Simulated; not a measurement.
What pressure 1.5 GPa does to HgTe

Start from HgTe in the zinc blende structure (space group F-43m, No. 216; a = 6.510 Å).

It is then changed as follows: a hydrostatic pressure of 1.5 GPa.

Calculations: DFT with PBEsol, PAW potentials and a 420 eV plane-wave cutoff, spin-orbit coupling left out. Settings: 9×9×9 k-points, 0.05 eV Fermi–Dirac smearing.

The volume per atom drops by 1.10 Å³ to 33.38 Å³ and the density goes up by 0.26 g/cm³ (7.90 g/cm³ → 8.16 g/cm³). The lattice parameter a shrinks by 0.070 Å, from 6.510 Å to 6.440 Å and the shortest interatomic distance decreases by 0.030 Å, from 2.819 Å to 2.789 Å. The enthalpy H = E + PV relative to the base's energy is +0.32 eV/atom and the band gap stays zero.

Cost of the whole job for the changed cell (relaxation, final SCF and bands): about 21 core-seconds (a rough figure).

With Hg and Te present, leaving out spin-orbit coupling can change the band edges. Load acts through the strain it causes; cell and atoms are relaxed under it. Only the zinc blende structure was followed, though real HgTe goes over to the cinnabar structure near this pressure. No phonon test of stability was made. All final runs are without spin polarisation. The zero gap is a property of the material: zinc blende HgTe is a semimetal whose filled and empty bands touch at Γ by symmetry.
